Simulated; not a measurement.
## What pressure 5 GPa does to Eu

The parent structure is Eu in the bcc (W type) structure (space group Im-3m, No. 229; a = 4.236 Å; ferromagnetic).

Perturbation: a hydrostatic pressure of 5 GPa.

All numbers come from PBEsol/PAW, no SOC. Γ-centred 15×15×15 mesh, Fermi–Dirac width 0.05 eV.

- Volume per atom: 30.63 Å³ (base 38.01 Å³)
- Shortest interatomic distance: 3.414 Å (base 3.669 Å)
- Enthalpy H = E + PV relative to the base's energy: +1.05 eV/atom
- Band gap: zero (base zero)
- Magnetic state: ferromagnetic (base ferromagnetic)
- Largest site moment: 6.88 μB (base 6.97 μB)

Other magnetic orders, which the real material may have, were not ruled out. The state of the 4f shell was not checked for lower solutions. Load acts through the strain it causes; cell and atoms are relaxed under it. No phonon test of stability was made. No other phases were tried under pressure.
